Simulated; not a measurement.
A structure of CdI2 on CdI2 (CdI2 octahedral (1T); facing I atop I, which symmetry holds and which is mostly a maximum against sliding) off equilibrium:

```
CELL_PARAMETERS angstrom
      4.24647     0.00000     0.00000
     -2.12323     3.67755     0.00000
      0.00000     0.00000    28.18000
ATOMIC_POSITIONS crystal
  I  0.66667 0.33333 0.31938
  Cd 0.00000 0.00000 0.38041
  I  0.33333 0.66667 0.44145
  I  0.33333 0.66667 0.55855
  Cd 0.00000 0.00000 0.61959
  I  0.66667 0.33333 0.68062
```

Method: PBE+D3(BJ) (plane waves to 420 eV, PAW). Scalar-relativistic, without spin–orbit coupling. Its k-point mesh 9×9×1, Fermi–Dirac width 0.01 eV. A dipole correction is on.

**Question.** What forces act on the atoms (eV/Å, in the order given)?

**Answer.** 
```json
[
 {"atom": "I1", "Fx": "0.000", "Fy": "0.000", "Fz": "-0.091"},
 {"atom": "Cd2", "Fx": "0.000", "Fy": "0.000", "Fz": "-0.072"},
 {"atom": "I3", "Fx": "0.000", "Fy": "0.000", "Fz": "-0.897"},
 {"atom": "I4", "Fx": "0.000", "Fy": "0.000", "Fz": "0.897"},
 {"atom": "Cd5", "Fx": "0.000", "Fy": "0.000", "Fz": "0.072"},
 {"atom": "I6", "Fx": "0.000", "Fy": "0.000", "Fz": "0.091"}
]
```
